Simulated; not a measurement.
Start of a relaxation of (ZnO)6/(TiN)6 rock salt (001) superlattice on ZnO (ZnO held in this type, which need not be the stable form):

```
CELL_PARAMETERS angstrom
      3.06177     0.00000     0.00000
      0.00000     3.06177     0.00000
      0.00000     0.00000    25.57200
ATOMIC_POSITIONS crystal
  Zn 0.00000 0.00000 0.00000
  O  0.50000 0.50000 0.00000
  Zn 0.50000 0.50000 0.08466
  O  0.00000 0.00000 0.08466
  Zn 0.00000 0.00000 0.16933
  O  0.50000 0.50000 0.16933
  Zn 0.50000 0.50000 0.25399
  O  0.00000 0.00000 0.25399
  Zn 0.00000 0.00000 0.33865
  O  0.50000 0.50000 0.33865
  Zn 0.50000 0.50000 0.42331
  O  0.00000 0.00000 0.42331
  Ti 0.00000 0.00000 0.50665
  N  0.50000 0.50000 0.50665
  Ti 0.50000 0.50000 0.58865
  N  0.00000 0.00000 0.58865
  Ti 0.00000 0.00000 0.67066
  N  0.50000 0.50000 0.67066
  Ti 0.50000 0.50000 0.75266
  N  0.00000 0.00000 0.75266
  Ti 0.00000 0.00000 0.83466
  N  0.50000 0.50000 0.83466
  Ti 0.50000 0.50000 0.91667
  N  0.00000 0.00000 0.91667
```

All values below come from PBE (plane waves to 420 eV, PAW). No spin–orbit coupling; the runs are not spin-polarised. Its k-point mesh 12×12×2, Fermi–Dirac width 0.05 eV.

Held fixed: cell quantities a, b, angles; free forces relaxed under 0.02 eV/Å.

Problem. What does it relax into, and how much energy is released?

Solution. The energy falls by 0.141 eV, and the end has space group P4/nmm, which the start had and the run cannot lower.

```
CELL_PARAMETERS angstrom
      3.06177     0.00000     0.00000
      0.00000     3.06177     0.00000
      0.00000     0.00000    25.73870
ATOMIC_POSITIONS crystal
  Zn 0.00000 0.00000 0.00100
  O  0.50000 0.50000 0.99946
  Zn 0.50000 0.50000 0.08517
  O  0.00000 0.00000 0.08401
  Zn 0.00000 0.00000 0.16951
  O  0.50000 0.50000 0.16907
  Zn 0.50000 0.50000 0.25381
  O  0.00000 0.00000 0.25425
  Zn 0.00000 0.00000 0.33815
  O  0.50000 0.50000 0.33930
  Zn 0.50000 0.50000 0.42231
  O  0.00000 0.00000 0.42386
  Ti 0.00000 0.00000 0.50973
  N  0.50000 0.50000 0.50642
  Ti 0.50000 0.50000 0.58946
  N  0.00000 0.00000 0.58859
  Ti 0.00000 0.00000 0.66983
  N  0.50000 0.50000 0.67137
  Ti 0.50000 0.50000 0.75348
  N  0.00000 0.00000 0.75194
  Ti 0.00000 0.00000 0.83385
  N  0.50000 0.50000 0.83473
  Ti 0.50000 0.50000 0.91359
  N  0.00000 0.00000 0.91690
```
